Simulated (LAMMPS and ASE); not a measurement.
Interatomic potentials scored against PBE on 6 thermal frames of Pd (fcc), 32 atoms, from CHGNet MD at 1680 K and 0 GPa (started from the crystal; by its diffusion the run was solid).

Reference: DFT, PBE, plane waves, the unnamed code's default PAW set, run with the unnamed code at one k-point, whose own sampling error enters the misses (most for metals); rms force 0.93 eV/Å, static pressure -2.5 GPa, which carries the basis error of a finite cutoff. Potentials ran in LAMMPS and ASE. The frames were drawn by MD with CHGNet 0.3.0, so they lie where that potential goes, which can favour it. The MPtrj networks were trained on PBE and PBE+U, and their training set holds relaxations of crystals, many of these compositions among them. Potentials trained on another functional, or fitted to measurement, also carry the gap between that and the reference.

- EMT: effective-medium theory as shipped with ASE
- CHGNet 0.3.0: CHGNet 0.3.0, trained on MPtrj (PBE and PBE+U)
- EAM-type universal-3 set of Foiles, Baskes and Daw: classical MD, LAMMPS pair style eam, the elements' _u3.eam files (universal-3 set of Foiles, Baskes and Daw)
- fitted Lennard-Jones: Lennard-Jones 12-6 pair potential, with sigma and epsilon fitted to these very forces
- SevenNet-l3i5: SevenNet-l3i5, trained on MPtrj
- CHGNet r2SCAN: CHGNet transfer-learned on r2SCAN data
- SevenNet-0: SevenNet-0, trained on MPtrj
- MEAM library.meam-Pd: classical MD, LAMMPS pair style meam, file library.meam (library.meam-Pd)

Q: Which of these can stand in for the reference forces here, and which do no better than predicting no force at all?

A: Lowest miss: SevenNet-l3i5, 17 % of the rms force, too close to CHGNet 0.3.0 and the fitted Lennard-Jones to rank the three on six frames at one k-point. Best of those that run as cheap classical or fitted potentials: fitted Lennard-Jones, 19 %, which is the quality of a fit to these same forces and no test on new ones. Within 20 %: CHGNet 0.3.0, fitted Lennard-Jones, SevenNet-l3i5. No better than zero force: MEAM library.meam-Pd, whose miss is too close to the rms force itself to call it worse. All, as per cent of the rms force: SevenNet-l3i5 17, CHGNet 0.3.0 18, fitted Lennard-Jones 19, SevenNet-0 22, EMT 36, EAM-type universal-3 set of Foiles, Baskes and Daw 42, CHGNet r2SCAN 59, MEAM library.meam-Pd 102.

Caution: the potential MEAM library.meam-Pd is a first-neighbour MEAM set with a 4 Å cutoff, used here without a parameter file and away from the static properties it was fitted to.
